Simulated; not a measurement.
Starting structure for a constructed model of the (111) surface of fcc Al, a pseudomorphic layer of In in the host's stacking (bottom of the slab: a bare face, its two planes held).

```xyz
7
Lattice="2.8581 0.0000 0.0000 -1.4290 2.4752 0.0000 0.0000 0.0000 30.0000" Properties=species:S:1:pos:R:3 pbc="T T T"
Al     0.0000     1.6501     8.0660
Al     1.4290     0.8251    10.3996
Al     0.0000     0.0000    12.7332
Al     0.0000     1.6501    15.0669
Al     1.4290     0.8251    17.4005
Al     0.0000     0.0000    19.7341
In     0.0000     1.6501    21.9340
```

The numbers are results of PBE (plane waves to 420 eV, PAW), not measurements.

Model: 7-atom slab, 13.9 Å thick at the start with caps and adatoms (thin: gaps and levels are the slab's own), 15x15x1 mesh, Fermi-Dirac 0.1 eV, dipole correction, 2 atoms held, the rest relaxed; start symmetry kept, larger cells not searched; no spin, no spin-orbit, no U. Held atoms (counted from 1): 1, 2.

Task: Which atoms move most when this structure relaxes, how far, and what energy is gained?

Result: the energy falls by 0.44 eV. It is one candidate, not shown to be the stable structure of the face. Moves over a fifth of the largest (Å, atoms counted from 1):

```json
[
 {"atom": "In7", "Δx": "0.00", "Δy": "0.00", "Δz": "0.69"}
]
```

Path of the relaxation:

| step | E − E_final (eV) | largest force component (eV/Å) |
|---|---|---|
| 1 | 0.441 | 1.969 |
| 2 | 0.084 | 0.477 |
| 3 | 0.021 | 0.126 |
| 4 | 0.003 | 0.023 |
| 5 | 0.000 | 0.006 |
| 6 | 0.000 | 0.001 |
